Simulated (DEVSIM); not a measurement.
Device: TaN/Ta2O5/n-Ge capacitor, at 300 K.

```
layer (left to right)  material  thickness (nm)  Nd (cm⁻³)
---------------------  --------  --------------  ---------
1                         Ta2O5            3.70          -
2                            Ge            8200     5.2e15
```

Metal gate on the left, work function 4.4 eV. Fixed charge at the semiconductor interface -1e11 cm⁻² (in units of +e); no interface traps.

Constants are typed, rounded textbook-type inputs, not results; the design itself was drawn at random and stands for no fabricated device. Values at 300 K.

| parameter | Ta2O5 | Ge |
|---|---|---|
| gap (eV) | 4.4 | 0.664 |
| affinity (eV) | 3.3 | 4 |
| permittivity | 24 | 16 |
| Nc (cm⁻³) | - | 1.04e19 |
| Nv (cm⁻³) | - | 6e18 |

DEVSIM, 1D Poisson equation in equilibrium, Boltzmann statistics, complete ionisation; no quantum confinement or tunnelling. Metal contacts follow the ideal Schottky-Mott rule: no Fermi-level pinning, no interface dipoles.

Task: Tabulate band edges, carrier densities and field at 0.0 V on the gate.

Result: Energies count from the Fermi level of the right contact; mesh points crowd at the junctions.

```
x (μm)    Ec (eV)  Ev (eV)  n (cm⁻³)  p (cm⁻³)  field (V/cm)
--------  -------  -------  --------  --------  ------------
0.000       1.100   -3.300     < 1e2     < 1e2         -2100
0.001106    1.100   -3.300     < 1e2     < 1e2         -2100
0.002543    1.099   -3.300     < 1e2     < 1e2         -2100
0.003662    1.099   -3.301     < 1e2     < 1e2         -2400
0.005858    0.396   -0.268    2.3e12    1.9e14        -14000
0.01002     0.390   -0.274    2.9e12    1.5e14        -14000
0.02000     0.376   -0.288    4.9e12    8.9e13        -13000
0.05420     0.334   -0.330    2.6e13    1.7e13        -11000
0.1191      0.272   -0.392    2.8e14    1.5e12         -7700
0.2744      0.207   -0.457    3.4e15    1.3e11         -1500
0.6157      0.197   -0.467    5.2e15    8.4e10           -10
1.816       0.197   -0.468    5.2e15    8.4e10           ≈ 0
4.094       0.197   -0.468    5.2e15    8.4e10           ≈ 0
6.387       0.197   -0.468    5.2e15    8.4e10           ≈ 0
7.590       0.197   -0.468    5.2e15    8.4e10           ≈ 0
7.932       0.197   -0.468    5.2e15    8.4e10           ≈ 0
8.088       0.197   -0.468    5.2e15    8.4e10           ≈ 0
8.153       0.197   -0.468    5.2e15    8.4e10           ≈ 0
8.187       0.197   -0.468    5.2e15    8.4e10           ≈ 0
8.197       0.197   -0.468    5.2e15    8.4e10           ≈ 0
8.201       0.197   -0.468    5.2e15    8.4e10           ≈ 0
8.204       0.197   -0.468    5.2e15    8.4e10           ≈ 0
```
